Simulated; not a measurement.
# PBE against r2SCAN: ZnSe, holes 1.0×10^22 cm⁻³

Base system: ZnSe in the zinc blende structure (space group F-43m, No. 216; a = 5.733 Å).

(Cell as relaxed with PBE.)

Levels (PAW, earlier PAW set): PBE (420 eV, without spin-orbit coupling); r2SCAN (500 eV, spin-orbit coupling left out).

Each level relaxes its own structure.

```csv
base,PBE,r2SCAN
volume per atom,23.55 Å³,22.74 Å³
lattice parameter a,5.733 Å,5.666 Å
band gap,1.15 eV,1.86 eV
```

The change: holes 1.0×10^22 cm⁻³, on a uniform background at fixed cell.

```csv
quantity,PBE,r2SCAN
gap between the host's bands,1.42 eV,…
gap character,direct at Γ,…
Fermi level relative to the doped band's edge (positive inside the band; to 0.05 eV),+0.65 eV,…
```

Question: What does r2SCAN give?

Answer: 
- gap between the host's bands, r2SCAN: 2.13 eV
- gap character, r2SCAN: direct at Γ
- Fermi level relative to the doped band's edge (positive inside the band; to 0.05 eV), r2SCAN: +0.70 eV

PBE's gap between the host's bands lies 0.71 eV below r2SCAN's; PBE's Fermi level from band edge lies 0.05 eV below r2SCAN's; the two agree on the gap character. Neither level is exact; r2SCAN is the comparison here, not a measurement.

Carriers are added with a uniform compensating background; total energy and stress of such cells depend on the potential's zero and are not compared; many-body gap narrowing is missing at this level. Whether these cells are dynamically stable was not tested.
